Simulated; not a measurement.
Consider the formation energy of InP (P6₂22) from the elements. Reaction: P (black phosphorus) + In (I4/mmm) → InP (P6₂22). A negative value means that the right-hand side lies lower. The value is per atom of the solid.

InP (P6₂22), 6 atoms in the cell; this is a structure built by hand that this text hasn't matched to a measured one, k-point mesh 12×12×4 on the run's own vectors.
```yaml
crystal:
  lattice:
    - [4.12446, 0.00000, 0.00000]
    - [-2.06223, 3.57189, 0.00000]
    - [0.00000, 0.00000, 9.30966]
  atoms:
    - { symbol: In, position: [0.49995, 0.00000, 0.66667] }
    - { symbol: In, position: [0.00000, 0.49995, 0.33333] }
    - { symbol: In, position: [0.50005, 0.50005, 0.00000] }
    - { symbol: P, position: [0.49996, 0.00000, 0.16667] }
    - { symbol: P, position: [0.00000, 0.49996, 0.83333] }
    - { symbol: P, position: [0.50004, 0.50004, 0.50000] }
```

P (black phosphorus, Cmce), 4 atoms in the cell, k-point mesh 10×8×10 on the run's own vectors. Conventional cell: a = 3.323 Å, b = 10.194 Å, c = 4.161 Å, α = β = γ = 90.00°.

In (I4/mmm), 1 atom in the cell, k-point mesh 24×24×24 on the run's own vectors. Conventional cell: a = b = 3.3743 Å, c = 4.5822 Å, α = β = γ = 90.00°.

Computed with an electronic-structure code (plane waves, PAW), the program's default PAW set, cutoff 420 eV, 500 eV for r2SCAN. The structures are at rest with PBE+D3(BJ); other levels are single points on them. HSE06 runs on coarser k-point meshes, mended by the PBE difference between the two meshes. Some cells are metallic or hold partly filled levels, where a hybrid on a coarse mesh is less sure. Neutral cells; Fermi-Dirac smearing of at most 0.10 eV in the solids, energies taken to zero width. The lattices are those relaxed with PBE+D3(BJ), so at other levels the solids can be strained, which adds to the spread. A dispersion term (D3(BJ), or D4 for r2SCAN) was computed beside these levels and is taken off wherever the name lacks it. Static lattices, no vibrational contributions. The structures are the rest points that the relaxations reached, not proven lowest. Spin-orbit coupling is left out.

Problem. Predict the value from r2SCAN.

Solution. -0.22 eV/atom, for P (black phosphorus) + In (I4/mmm) → InP (P6₂22).

Problem. List the value at the remaining levels and say how far they part.

Solution. 
```json
[
 {"Functional": "PBE", "value (eV/atom)": "-0.08", "less r2SCAN": "0.14"},
 {"Functional": "PBE+D3(BJ)", "value (eV/atom)": "-0.06", "less r2SCAN": "0.16"},
 {"Functional": "HSE06", "value (eV/atom)": "-0.16", "less r2SCAN": "0.06"}
]
```

The levels shown span 0.16 eV/atom, from r2SCAN (-0.22) to PBE+D3(BJ) (-0.06).

The program is a quantum-chemistry and plane-wave code.
